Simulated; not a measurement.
Si (diamond structure), cut as (100) film, 5 layers, dihydride; geometry relaxed with PBE. The relaxation kept the symmetry of its start, so a lower minimum of less symmetry isn't excluded. The in-plane lattice is held at the bulk value. With PBE the gap on the k-mesh of the run is 1.86 eV. k-points: Γ-centred 7×7×1 mesh; occupations: Fermi-Dirac, 0.020 eV; spin polarisation not allowed. No spin-orbit coupling.

Question: What gap does HSE06 give on the same geometry and mesh?

Answer: 2.53 eV, wider by 0.67 eV.
